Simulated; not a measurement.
zinc blende CdTe, (001) cell, strained to InSb +1.0% (held in plane at the lattice of InSb strained by +1 %): strain +1.37 and +1.37 % in plane, -1.77 % along the normal after relaxing.

```xyz
4
Lattice="4.7434 0.0000 0.0000 0.0000 4.7434 0.0000 0.0000 0.0000 6.5004" Properties=species:S:1:pos:R:3 pbc="T T T"
Cd     0.0000     0.0000     0.0000
Te     2.3717     0.0000     1.6251
Cd     2.3717     2.3717     3.2502
Te     0.0000     2.3717     4.8753
```

Levels used, each named beside its values: PBE (plane waves to 420 eV, PAW); r2SCAN (plane waves to 500 eV, PAW); PBE with spin-orbit coupling (plane waves to 420 eV, PAW); HSE06 (plane waves to 420 eV, PAW). Geometries and values that name no level are of the first. Values not marked SOC have no spin–orbit coupling. Its k-point mesh 7×7×5, Fermi–Dirac width 0.01 eV. HSE06 ran on meshes of its own (4×4×3); its edges and gaps are taken over the mesh and over extra points off it, mostly where PBE has its edges.

All levels ran on one geometry.

| level | mesh | gap (eV) | valence edge over the mean potential (eV) | conduction edge (eV) |
|---|---|---|---|---|
| PBE | 7×7×5 | 0.50 | -0.18 | 0.32 |
| r2SCAN | 7×7×5 | 0.98 | -0.43 | 0.55 |
| HSE06 | 4×4×3 | 1.32 | -0.65 | 0.68 |
| PBE+SOC | 7×7×5 | 0.26 | 0.07 | 0.32 |
